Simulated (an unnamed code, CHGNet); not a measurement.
## Al₂Cu (I4/mcm, No. 140): lattice parameter a by level of theory

No measured value is used here.

| level (code) | value (Å) |
|---|---|
| CHGNet-r²SCAN (CHGNet) | 5.920 |
| LDA (unnamed code) | ___ |
| PBE (unnamed code) | 6.057 |
| revPBE (unnamed code) | 6.093 |
| PBE-D4 (unnamed code) | 5.978 |
| r²SCAN (unnamed code) | 5.997 |
| r²SCAN+rVV10 (unnamed code) | 5.986 |
| PBE0 (unnamed code) | ___ |

Problem. What belongs in the gaps?

Solution. 
- LDA (unnamed code), value (Å): 5.939
- PBE0 (unnamed code), value (Å): 6.068

PBE0's a is longer than PBE's, but its c is shorter (4.796 against 4.877 Å) and its volume smaller (14.72 against 14.91 Å³/atom). PBE0 was run on an 8×8×8 k mesh, the other density functionals on 14×14×14, and cutoffs differ too. Al₂Cu is a non-magnetic metal. The unnamed code's density-functional and Hartree–Fock values are scalar-relativistic unless marked +SOC, with PAW data made under PBE.

Machine-learned potentials (CHGNet-r²SCAN) are trained on DFT data, which may include these solids.
